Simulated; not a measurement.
Given:

```yaml
crystal:
  lattice:
    - [0.00000, 3.31525, 3.31525]
    - [3.31525, 0.00000, 3.31525]
    - [3.31525, 3.31525, 0.00000]
  atoms:
    - { symbol: Hg, position: [0.00000, 0.00000, 0.00000] }
    - { symbol: Te, position: [0.25000, 0.25000, 0.25000] }
```

The numbers are results of PBEsol, rigid bands (plane waves, PAW, scalar-relativistic), not measurements. Condition of this run: hydrostatic pressure -2 GPa (the target of the relaxation). How the cell was made: cell and atoms relaxed with PBEsol, then loaded as said.

Q: Is this a good metal at this level?

A: No. No gap is resolved, and few carriers conduct, as in a semimetal or a zero-gap semiconductor. N(E_F) = 0.0165 states/eV a cell at 300 K and the Drude plasma energy along the best axis is 0.22 eV, against 9 to 13 eV for Cu, Ag and Al at such levels.

Spin-orbit coupling is left out; it can open or close a small gap.
